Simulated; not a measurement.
Surface: C(100) 2x1 dimer surface, 2 rows of 3 dimers, 6 layers, bottom layer H-capped and fixed, every top atom capped by H; cell 10.1 x 7.5 Å; H removed to leave two bare dimers; about 4 Å thick over the host's atoms, 24 atoms held. All values below come from PBE-D3(BJ) (plane waves to 420 eV, PAW). k mesh 1 x 2 x 1. The slab states were run without spin polarisation. A thicker slab, a larger cell or a denser mesh can move such energies by a tenth of an eV or more. Energies are static: no zero-point or thermal part. Each state was relaxed from one prepared geometry.

One Si2H6 a cell is brought to C(100)-2x1:H with two bare dimers. Relaxed result near the molecule:

| atom | x (Å) | y (Å) | z (Å) |
|---|---|---|---|
| H(14) | 3.140 | 0.630 | 7.377 |
| H(15) | 10.694 | 0.630 | 7.378 |
| H(30) | 3.139 | 3.143 | 7.378 |
| H(31) | 10.693 | 3.143 | 7.377 |
| C(48) | 6.218 | 0.622 | 6.252 |
| C(49) | 7.614 | 0.622 | 6.249 |
| C(50) | 5.738 | 1.886 | 5.562 |
| C(51) | 8.095 | 1.887 | 5.562 |
| C(62) | 6.219 | 3.151 | 6.249 |
| C(63) | 7.615 | 3.151 | 6.253 |
| H(90) | 8.155 | 5.658 | 7.396 |
| H(91) | 5.677 | -1.885 | 7.396 |
| Si(a0) | 7.999 | 2.320 | 9.635 |
| Si(a1) | 5.840 | 1.398 | 9.635 |
| H(a2) | 7.958 | 3.805 | 9.466 |
| H(a3) | 8.608 | 2.031 | 10.976 |
| H(a4) | 8.896 | 1.734 | 8.597 |
| H(a5) | 5.881 | -0.083 | 9.441 |
| H(a6) | 5.232 | 1.663 | 10.981 |
| H(a7) | 4.945 | 2.005 | 8.608 |

Problem. What is the adsorption energy against the free Si2H6 and the slab before, and how much of it is dispersion?

Solution. -0.41 eV (negative: bound); the D3 term gives -0.42 eV of it. Its closest contacts to the rest of the cell: H(a4)...H(15) 2.44 Å, H(a7)...H(30) 2.46 Å, H(a7)...H(14) 2.58 Å.
